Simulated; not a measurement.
A computed series for InP: response to strain

Start from InP in the zinc blende structure (space group F-43m, No. 216; a = 5.9595 Å). Axes: x, y, z lie along the cube axes.

Strains are applied to the cell and any free atomic positions relax; under biaxial strain the out-of-plane vector relaxes too; under stress the whole cell relaxes.

Levels (PAW): PBE (420 eV, scalar-relativistic without spin-orbit coupling); r2SCAN (500 eV, no spin-orbit coupling).

The base cell above is that of PBE; each level relaxes its own structures.

| case | shift of the gap caused by the change, PBE | shift of the gap caused by the change, r2SCAN |
|---|---|---|
| biaxial strain −0.79 %, plane normal [001], relaxed out of plane | +0.01 eV | +0.01 eV |
| biaxial strain +0.48 %, plane normal [111], relaxed out of plane | -0.07 eV | -0.07 eV |
| uniaxial strain ε_xx = −3.90 % | +0.09 eV | [?] |
| uniaxial stress, 5 GPa compression along z | -0.33 eV | [?] |
| uniaxial stress, 3 GPa tension along x | -0.22 eV | -0.21 eV |

Some entries are withheld; estimate them.


- uniaxial strain ε_xx = −3.90 %, shift of the gap caused by the change, r2SCAN: +0.10 eV
- uniaxial stress, 5 GPa compression along z, shift of the gap caused by the change, r2SCAN: -0.31 eV

The two levels differ by at most about 0.03 eV. They put the cases in the same order.

Beyond what the load breaks, stability against distortions was not tested. The size of the gap itself of InP under uniaxial stress, 5 GPa compression along z and InP under uniaxial stress, 3 GPa tension along x can change with the level of theory.
